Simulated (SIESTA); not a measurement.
Input and output of a self-consistent single point for CdSiP₂ (I-42d, 8 atoms in the cell) (SIESTA).

Method of the run: GGA PBE, numerical atomic orbitals TZP, PseudoDojo PBE standard norm-conserving potentials (rewritten from UPF to PSML) (SIESTA).

The change in words: lattice scaled by 0.98. Reference geometry:
```
CdSiP2
1.0
   -2.72093     2.72093     5.36212
    2.72093    -2.72093     5.36212
    2.72093     2.72093    -5.36212
Cd Si P
2 2 4
Direct
  0.75000   0.25000   0.50000
  0.00000   0.00000   0.00000
  0.25000   0.75000   0.50000
  0.50000   0.50000   0.00000
  0.13240   0.12500   0.50740
  0.61760   0.62500   0.49260
  0.37500   0.86760   0.99260
  0.87500   0.38240   0.00740
```

Reference input (self-consistent single point, DFT, GGA PBE, numerical atomic orbitals TZP, PseudoDojo PBE standard norm-conserving potentials (rewritten from UPF to PSML)): XC.functional = GGA; XC.authors = PBE; potentials = PseudoDojo PBE standard; PAO.BasisSize = TZP; PAO.EnergyShift = 0.005 Ry; MeshCutoff = 300 Ry; kgrid.MonkhorstPack = 6 6 6; OccupationFunction = MP; OccupationMPOrder = 0; ElectronicTemperature = 0.272 eV; MaxSCFIterations = 150; SCF.Mixer.Method = Pulay. This run's input differs from it in these lines:

```diff
@@ -13,5 +13,5 @@
 %block LatticeVectors
-    -2.720932000    2.720932000    5.362123000
-     2.720932000   -2.720932000    5.362123000
-     2.720932000    2.720932000   -5.362123000
+    -2.666513000    2.666513000    5.254881000
+     2.666513000   -2.666513000    5.254881000
+     2.666513000    2.666513000   -5.254881000
 %endblock LatticeVectors
@@ -19,10 +19,10 @@
 %block AtomicCoordinatesAndAtomicSpecies
-    -0.000000000    2.720932000    2.681061500  1
+     0.000000000    2.666513000    2.627440500  1
      0.000000000    0.000000000    0.000000000  1
-     2.720932000    0.000000000    2.681061500  2
-     0.000000000    0.000000000    5.362123000  2
-     1.360466000    1.400735794   -1.340530750  3
-     1.360466000    1.320196206    4.021592250  3
-     4.041128206    1.360466000    1.340530750  3
-    -1.320196206    1.360466000    6.702653750  3
+     2.666513000    0.000000000    2.627440500  2
+     0.000000000    0.000000000    5.254881000  2
+     1.333256500    1.372720892   -1.313720250  3
+     1.333256500    1.293792108    3.941160750  3
+     3.960305108    1.333256500    1.313720250  3
+    -1.293792108    1.333256500    6.568601250  3
 %endblock AtomicCoordinatesAndAtomicSpecies
```

Log, with long lists cut:

```
        iscf     Eharris(eV)        E_KS(eV)     FreeEng(eV)     dDmax    Ef(eV) dHmax(eV)
   scf:    1   -10463.813491   -10514.460574   -10514.460647  1.699918 -3.729289 14.998781
   scf:    2   -10527.887482   -10522.520393   -10522.520418  0.243069 -3.763809  5.192570
   scf:    3   -10524.280038   -10523.652181   -10523.652218  0.124592 -3.735150  0.726790
   scf:    4   -10523.714999   -10523.707764   -10523.707823  0.036370 -3.704872  0.410021
   scf:    5   -10523.713879   -10523.711076   -10523.711136  0.004265 -3.702987  0.259653
   [... 3 lines left out ...]
   scf:    9   -10523.713444   -10523.713439   -10523.713499  0.000692 -3.684710  0.000502
   scf:   10   -10523.713439   -10523.713439   -10523.713499  0.000011 -3.684708  0.000042
   scf:   11   -10523.713439   -10523.713439   -10523.713499  0.000011 -3.684679  0.000005
   scf:   12   -10523.713439   -10523.713439   -10523.713499  0.000000 -3.684679  0.000004
SCF Convergence by DM+H criterion
max |DM_out - DM_in|         :     0.0000002621
max |H_out - H_in|      (eV) :     0.0000036684
SCF cycle converged after 12 iterations

Using DM_out to compute the final energy and forces

siesta: E_KS(eV) =           -10523.7134

siesta: E_KS - E_eggbox =    -10523.7134

siesta: Atomic forces (eV/Ang):
     1    0.000572    0.000502   -0.000686
     2    0.000502    0.000572   -0.000686
     3    0.000082    0.000114    0.000127
     4    0.000114    0.000082    0.000127
     5   -0.000369    2.903670    0.000281
     6    0.000018   -2.903642    0.000139
     7   -2.903642    0.000018    0.000139
     8    2.903670   -0.000369    0.000281
   Tot    0.000948    0.000948   -0.000276
   Max    2.903670
   Res    1.185413    sqrt( Sum f_i^2 / 3N )
   Max    2.903670    constrained

   [... lines left out ...]
siesta: FreeEng =    -10523.713499
   [... lines left out ...]
siesta:    -0.114928   -0.000093    0.000265
siesta:    -0.000093   -0.114928    0.000265
siesta:     0.000265    0.000265   -0.106713

siesta: Cell volume =        149.454944 Ang**3

siesta: Pressure (static):
siesta:                Solid            Molecule  Units
siesta:           0.00122190          0.00158690  Ry/Bohr**3
siesta:           0.11218973          0.14570255  eV/Ang**3
siesta:         179.74776472        233.44122184  kBar
```

The run converged in 12 iterations. Against the reference run the free energy goes up by 100 meV/atom, the pressure goes from 9.95 to 17.97 GPa, the largest force goes from 2.611 to 2.904 eV/Å and the gap on the mesh goes from 1.191 to 1.060 eV.

The starting cell was generated: these elements placed on a structure prototype, without a prior relaxation; it need not be a known phase or ordering of this composition. For this run, on top of that: lattice scaled by 0.98. Values carry the incompleteness of an atom-centred basis. With a pressure of about 18 GPa the cell is away from its equilibrium volume at this level. Forces in this geometry exceed 1 eV/Å.

Cost on one core of a shared machine: roughly 2 min.
